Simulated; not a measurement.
A periodic model of amorphous Ga₂₈O₄₂:

```xyz
70
Lattice="9.6701 0.0000 0.0000 0.0000 9.6701 0.0000 0.0000 0.0000 9.6701" Properties=species:S:1:pos:R:3 pbc="T T T"
Ga     7.8938     1.5787     5.4837
Ga     7.8819     8.2559     5.2544
Ga     8.3262     0.1218     9.2351
Ga     3.3021     8.4454     2.7456
Ga     5.1496     8.0307     0.1942
Ga     2.4326     3.0803     6.6310
Ga     5.7263     6.8827     6.6250
Ga     6.4119     5.2198     9.0947
Ga     2.0015     6.4946     6.5288
Ga     0.7211     6.8274     3.3795
Ga     3.4659     9.3962     5.7051
Ga     2.5386     0.0491     9.5343
Ga     5.5231     0.5109     7.8398
Ga     8.9264     6.6491     7.6721
Ga     0.9631     0.2766     6.8080
Ga     3.8979     2.8911     9.5622
Ga     3.1202     1.5940     2.8672
Ga     5.8113     3.4781     6.9367
Ga     8.3771     2.3746     1.2398
Ga     1.4316     4.1138     2.2292
Ga     5.6793     3.7279     2.2715
Ga     8.1313     9.1943     2.7859
Ga     6.0559     6.5477     2.8797
Ga     2.1010     6.3905     0.2074
Ga     9.6590     4.3451     5.3332
Ga     3.8498     4.9428     4.9388
Ga     8.7018     6.9517     0.7218
Ga     0.5314     2.7121     8.7396
O      0.2692     5.0241     3.4541
O      9.2997     8.2146     3.9507
O      9.6529     6.1719     5.9982
O      2.4974     7.1439     3.7173
O      0.7186     6.9277     1.4558
O      7.2742     0.2038     4.2911
O      3.9474     6.3705     6.1362
O      0.3181     3.2733     0.9200
O      4.0052     1.0579     8.8666
O      4.8866     7.8143     2.0221
O      8.2853     5.6048     9.1564
O      9.1061     8.1528     8.9780
O      4.2354     3.3779     5.9642
O      4.9443     8.8821     6.6629
O      7.4798     7.6252     1.9231
O      2.4106     1.2498     6.1277
O      5.4735     3.5629     8.8573
O      6.2729     5.2626     1.3707
O      8.7926     0.5021     1.4226
O      8.1965     3.2763     4.9834
O      1.9698     8.4012     6.3471
O      1.0434     0.7250     8.6728
O      1.2783     6.2275     8.2369
O      3.8229     0.1785     3.9333
O      8.8852     0.2406     6.3668
O      2.4842     0.1975     1.7332
O      6.3897     9.4234     9.3071
O      2.7222     4.9535     1.1634
O      4.2808     2.5705     1.6986
O      2.0260     2.8721     3.4623
O      7.4621     7.6734     6.9493
O      3.1875     7.9790     9.5780
O      5.4251     6.7250     8.6492
O      7.0621     2.5824     2.4055
O      6.5932     5.1080     7.0237
O      0.4903     3.0869     6.8816
O      2.0571     4.7255     5.5721
O      5.0266     4.9438     3.5563
O      2.4234     3.2925     8.5445
O      6.4578     7.0978     4.6201
O      6.4241     1.7379     6.7577
O      8.3464     2.0025     9.0064
```

Method: PBE, scalar-relativistic without spin-orbit coupling (plane waves to 420 eV, PAW).

Preparation: random packing, a CHGNet melt and quench, and a DFT relaxation. O atoms were pushed apart under 1.9 Å during the dynamics, to hinder bonds among them. The hot cell started wider than the set density and was brought back towards it in steps. It is the lowest in DFT energy of 2 quenches. It is a model cell: composition and starting density were chosen by hand, and all elements were melted together. No dispersion term was used. Its density started from a set value of 4.82 and ended at 4.82 g/cm³. Cooling (nominally 88 K/ps over its main leg) ran many orders faster than in experiment, which tends to leave more defects and strain. Values belong to this one cell and scatter from quench to quench. The volume was held where the preparation left it, at a PBE pressure of 1.0 GPa. Stress components on the final sampling reach 1.7 GPa.

Bonds are counted up to Ga-Ga 2.68 Å, Ga-O 2.32 Å, O-O 1.58 Å. Two cations that share two anions don't count as bonded, nor two that share one unless they lie closer than Ga-Ga 2.61 Å.

**Question.** Give the coordination numbers, mean bond lengths and angles.

**Answer.** 
```yaml
Mean coordination of Ga by anions: 4.36 (19 with 4, 8 with 5, 1 with 6)
Mean coordination of O: 2.90 (5 with 2, 36 with 3, 1 with 4)
Mean Ga-O bond: 1.917 Å (spread 0.082 Å, 122 counted)
Bond angle at Ga: mean 107.7°, spread 21.5°
Bond angle at O: mean 115.1°, spread 15.5°
```

**Question.** List the pairs of like atoms that count as bonded by the rules above.

**Answer.** There are none by these rules.

**Question.** What Bader charges do the atoms carry, from a run on the zone centre alone?

**Answer.** Means (range): Ga +1.86 e (+1.82 to +1.93), O -1.24 e (-1.28 to -1.18).
```tsv
atom	charge (e)
Ga1	+1.85
Ga2	+1.85
Ga3	+1.86
Ga4	+1.83
Ga5	+1.85
Ga6	+1.89
Ga7	+1.93
Ga8	+1.89
Ga9	+1.88
Ga10	+1.85
Ga11	+1.86
Ga12	+1.85
Ga13	+1.85
Ga14	+1.87
Ga15	+1.84
Ga16	+1.85
Ga17	+1.84
Ga18	+1.84
Ga19	+1.82
Ga20	+1.82
Ga21	+1.86
Ga22	+1.84
Ga23	+1.89
Ga24	+1.84
Ga25	+1.89
Ga26	+1.85
Ga27	+1.83
Ga28	+1.87
O29	-1.22
O30	-1.24
O31	-1.24
O32	-1.23
O33	-1.28
O34	-1.20
O35	-1.25
O36	-1.24
O37	-1.27
O38	-1.24
O39	-1.22
O40	-1.23
O41	-1.26
O42	-1.24
O43	-1.25
O44	-1.26
O45	-1.27
O46	-1.27
O47	-1.25
O48	-1.18
O49	-1.25
O50	-1.25
O51	-1.24
O52	-1.23
O53	-1.24
O54	-1.24
O55	-1.24
O56	-1.20
O57	-1.25
O58	-1.22
O59	-1.21
O60	-1.25
O61	-1.25
O62	-1.20
O63	-1.23
O64	-1.25
O65	-1.24
O66	-1.23
O67	-1.23
O68	-1.25
O69	-1.24
O70	-1.20
```
